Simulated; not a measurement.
**A computed series for Pt: response to strain**

The parent structure is Pt in the fcc (Cu type) structure (space group Fm-3m, No. 225; a = 3.9403 Å). Axes: x, y, z lie along the cube axes.

Strains are applied to the cell and any free atomic positions relax; under biaxial strain the out-of-plane vector relaxes too; under stress the whole cell relaxes.

All numbers come from r2SCAN, no spin-orbit coupling.

Notes on the quantities. energy relative to the base: free energy F.

| case | energy relative to the base | volume per atom |
|---|---|---|
| base | 0 meV/atom | 15.29 Å³ |
| biaxial strain −2.23 %, plane normal [001], relaxed out of plane | ___ | 15.09 Å³ |
| biaxial strain −2.39 %, plane normal [111], relaxed out of plane | +18 meV/atom | 15.03 Å³ |
| isotropic strain −2.79 % | +103 meV/atom | 14.05 Å³ |
| isotropic strain +1.26 % | +18 meV/atom | 15.88 Å³ |
| isotropic strain +4.60 % | +0.201 eV/atom | 17.50 Å³ |
| uniaxial strain ε_xx = +0.29 % | +0.1 meV/atom | 15.34 Å³ |
| uniaxial strain ε_yy = +5.86 % | +48 meV/atom | 16.19 Å³ |
| uniaxial stress, 1 GPa tension along z | +0.3 meV/atom | 15.31 Å³ |
| uniaxial stress, 3 GPa compression along z | ___ | 15.25 Å³ |

Question: Some entries are withheld; estimate them.

Answer: 
- biaxial strain −2.23 %, plane normal [001], relaxed out of plane, energy relative to the base: +13 meV/atom
- uniaxial stress, 3 GPa compression along z, energy relative to the base: +4.9 meV/atom

Without a gap, meshes like the base's 20×20×20 leave anisotropic stresses uncertain by several tenths of a GPa, and small strain energies with them. Stability under load was not tested beyond the relaxation. The final runs are not spin-polarised. Pt lies near a magnetic instability that expansion can trigger; it was not tested.
